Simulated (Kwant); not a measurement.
Computed with Kwant: Hückel tight-binding model, one pz orbital an atom, one spin, coherent transport at 0 K. Conductance is in e²/h.

Model system: π system c1ccc2cc3cc4ccccc4cc3cc2c1 between two chain leads. The π system is taken as planar. Atoms are numbered from 0 in the order of the SMILES. Site energies (eV, carbon 0): [0.0, 0.0, 0.0, 0.0, 0.0, 0.0, 0.0, 0.0, 0.0, 0.0, 0.0, 0.0, 0.0, 0.0, 0.0, 0.0, 0.0, 0.0]. Bonds (i, j, β in eV): (0,1,-2.7) (1,2,-2.7) (2,3,-2.7) (3,4,-2.7) (4,5,-2.7) (5,6,-2.7) (6,7,-2.7) (7,8,-2.7) (8,9,-2.7) (9,10,-2.7) (10,11,-2.7) (11,12,-2.7) (12,13,-2.7) (13,14,-2.7) (14,15,-2.7) (15,16,-2.7) (16,17,-2.7) (17,0,-2.7) (16,3,-2.7) (14,5,-2.7) (12,7,-2.7). Leads: chains of hopping −4.1 eV, joined by −0.81 eV to atoms 0 and 1.

Site energies and bond integrals are typed Hückel values.

Sweep values stay those of the base run.

One input was changed, with this effect: transmission at E = 0 0.00056 → 0.0022.

Task: Which change was it?
A. contacts moved from atoms [0, 1] to [0, 9]
B. contacts moved from atoms [0, 1] to [0, 13]
C. contacts moved from atoms [0, 1] to [2, 15]
D. contacts moved from atoms [0, 1] to [0, 4]
E. contacts moved from atoms [0, 1] to [2, 6]
F. contacts moved from atoms [0, 1] to [0, 2]

Result: B, contacts moved from atoms [0, 1] to [0, 13]
